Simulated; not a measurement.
Band offset of ZnS/ZnSe (110) on ZnSe by the potential line-up, from a (110) superlattice of 4 layers of ZnS and 12 of ZnSe (both in the zinc blende type), in-plane lattice that of ZnSe; the cell holds Zn16S4Se12. Offsets are the edge of ZnSe less that of ZnS.

Levels used, each named beside its values: PBE (plane waves to 420 eV, PAW); r2SCAN (plane waves to 500 eV, PAW); HSE06 (plane waves to 420 eV, PAW). Geometries and values that name no level are of the first. No spin–orbit coupling; PBE gaps are too small against experiment. Its k-point mesh 6×4×1, Fermi–Dirac width 0.01 eV. HSE06 ran on meshes of its own (5×4×5); its edges and gaps are taken over the mesh and over extra points off it, mostly where PBE has its edges.

| quantity (eV) | ZnS | ZnSe |
|---|---|---|
| valence edge over the bulk's mean potential (HSE06) | 1.103 | 0.737 |
| conduction edge over the same (HSE06) | 3.632 | 2.991 |

In the superlattice the mean electrostatic potential energy in ZnSe lies +0.718 eV against that in ZnS (PBE).

Task: Work out the offsets.

Result: Valence: 0.737 − (1.103) + (+0.718) = +0.352 eV. Conduction: 2.991 − (3.632) + (+0.718) = +0.077 eV.
